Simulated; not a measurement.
Worked example: self-consistent single point of Mn3Si (Fm-3m, 4 atoms in the cell) in the unnamed code.

Method: LDA (PW92), PAW files made with PBE (plane waves; the unnamed code).

The change in words: lattice scaled by 0.98. Reference geometry:
```
Mn3Si
1.0
    0.00000     2.82192     2.82192
    2.82192     0.00000     2.82192
    2.82192     2.82192     0.00000
Mn Si
3 1
Direct
  0.25000   0.25000   0.25000
  0.75000   0.75000   0.75000
  0.50000   0.50000   0.50000
  0.00000   0.00000   0.00000
```
Moments meant for the start (each program seeds them in its own way; μB, in the order of the atoms Mn Mn Mn Si): 4.0 4.0 4.0 0.0.

Reference input (self-consistent single point, DFT, LDA (PW92), plane waves, PAW files made with PBE): kpoints.mp_grid.grid = 7 7 7; hamiltonian.xc = lda; hamiltonian.pseudopotentials = {kind: paw} (the program's default PAW files); magnetization.spin_polarized = true; scf.occupations.method = fermi_dirac; scf.occupations.width = 0.0073 Ry. This run's input differs from it in these lines:

```diff
@@ -3,5 +3,5 @@
   lattice:
-    - [0.000000, 2.821920, 2.821920]
-    - [2.821920, 0.000000, 2.821920]
-    - [2.821920, 2.821920, 0.000000]
+    - [0.000000, 2.765482, 2.765482]
+    - [2.765482, 0.000000, 2.765482]
+    - [2.765482, 2.765482, 0.000000]
   atoms:
```

Output, abridged:

```
SCF iter   1: F=—  HF=-12139.721136 eV  |F-HF|=—  |Δ(HF+E_count)|=         —  Δρ=3.80e-1 (↑3.80e-1 ↓2.53e-1)  dr2=6.77e0  dr2_m=3.84e1  M=1.965 μB ∫|m|=2.023 μB  β_m=0.30  ethr=3.10e-3  ⟨swp⟩=5.9  Hψ=5571  notcnv=0
Mixer restart at iter 1: flushing history
all-band conjugate gradients solve this SCF's bands
preconditioner: auto → Kerker (q_TF=auto, 2.796 Å⁻¹)
spin=Collinear: Kerker preconditioning applied to the charge; magnetization (m = ρ↑ − ρ↓) channel mixes plain (no charge-response kernel on spin).
   [... lines left out ...]
SCF iter  13: F=—  HF=-12134.004306 eV  |F-HF|=—  |Δ(HF+E_count)|=   1.78e-8  Δρ=5.21e-6 (↑2.85e-6 ↓5.21e-6)  dr2=1.62e-8  dr2_m=1.63e-9  M=1.422 μB ∫|m|=2.195 μB  β_m=0.79  ethr=2.45e-10  ⟨swp⟩=2.3  Hψ=2074  notcnv=0  defer=72
SCF iter  14: F=-12134.004306 eV  HF=-12134.004306 eV  |F-HF|=2.32e-8  |Δ(HF+E_count)|=   4.17e-9  Δρ=4.51e-6 (↑4.51e-6 ↓3.47e-6)  dr2=2.57e-8  dr2_m=5.35e-10  M=1.422 μB ∫|m|=2.195 μB  ethr=3.30e-11  ⟨swp⟩=6.5  Hψ=5489  notcnv=0
SCF 1 converged in 14 iterations: F = -12134.004306 eV  dr2 = 2.57e-8
WARN: the starting moments were not kept: 2 of 3 ended reversed and 1 kept their direction, counting a site from 0.1 μB …
Magnetization: 1.4224 μB (25.2112 up, 23.7888 down)
   [... lines left out ...]
Absolute magnetization: 2.1966 μB (∫|ρ↑−ρ↓|, with the PAW one-centre terms)
Free energy (F): -12134.004306 eV
Fermi energy:    18.853115 eV
   [... lines left out ...]
  atom   1  Mn    -0.00000000     0.00000000    -0.00000000
   [... zero for the other atoms too ...]
--- Stress (GPa, compression-positive) ---
       -5.242261      -0.000000      -0.000000
       -0.000000      -5.242261       0.000000
        0.000000       0.000000      -5.242261
  P = ⅓ Tr σ = -5.2423 GPa (-52.423 kbar)
  The stress holds the Pulay correction. Without it, at fixed plane waves, as pw.x and ABINIT print it: P = -5.5209 GPa
```

The run converged in 14 iterations. Against the reference run the free energy drops by 48.9 meV/atom, the pressure goes from -17.64 to -5.24 GPa and the size of the net moment goes from 0.31 to 0.36 μB/atom.

The starting cell comes from a database of computed structures (which also holds hypothetical and non-ambient phases and stackings), without a prior relaxation at this level. For this run, on top of that: lattice scaled by 0.98. The moments started parallel, but the run ended ferrimagnetic: the first two Mn atoms (about -0.17 μB each) point against the third (1.70 μB). The reference run ended in the same order. Orders that need a larger cell were not tried. With a pressure of about -5 GPa the cell is away from its equilibrium volume at this level. The unnamed code's pressure includes its estimate of the finite-basis (Pulay) stress.

Keys are those of the unnamed code.
